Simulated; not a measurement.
The parent structure is PtS (space group P4_2/mmc, No. 131; a = 3.475 Å, c = 6.067 Å). Axes: x, y, z lie along a, b, c of the conventional cell.

Levels (PAW): PBEsol (420 eV, without spin-orbit coupling); HSE06 (420 eV, no SOC).

Its gap is 0.52 eV with PBEsol and 1.85 eV with HSE06.

The change: the cell is compressed by 4.76 % along y with no lateral relaxation; the atoms relax in the strained cell.

With PBEsol the gap becomes 0.34 eV.

If the HSE06 correction stayed the same, what would the HSE06 gap be, and what does the HSE06 run give?

A rigid correction of +1.33 eV gives 1.67 eV. The HSE06 run gives 1.38 eV, so the correction itself changes by -0.29 eV.

Single points use the geometry relaxed with PBEsol. The hybrid gap comes from the SCF mesh plus the semilocal run's edge points and a few special points and is an upper bound. Spin-orbit coupling, missing from the scalar runs, can matter with Pt. No phonon test of stability was made.
